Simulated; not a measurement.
Terminations of the (100) face of zinc-blende BAs against the chemical potential of As. Δμ(As) runs from -0.05 eV (B-rich) to 0 (As-rich), a span set by the bulk's formation energy; reservoirs: rhombohedral As, alpha boron. Values are surface energies in J/m², without vibrational terms. Labels give the top and bottom planes; other terminations than these are not in the comparison. The slabs are relaxed in 1x1 surface cells, so dimers and other reconstructions that need a larger cell, usual on such faces and able to lower the energy, are left out.

The numbers are results of PBE (plane waves to 420 eV, PAW), not measurements.

Terminations: As / As (excess 1 As); B / B (excess 1 B).

Task: Which termination is lowest at each limit, and at what surface energy?

Result: B-rich: As / As (excess 1 As), 1.26 J/m²; As-rich: As / As (excess 1 As), 1.22 J/m².
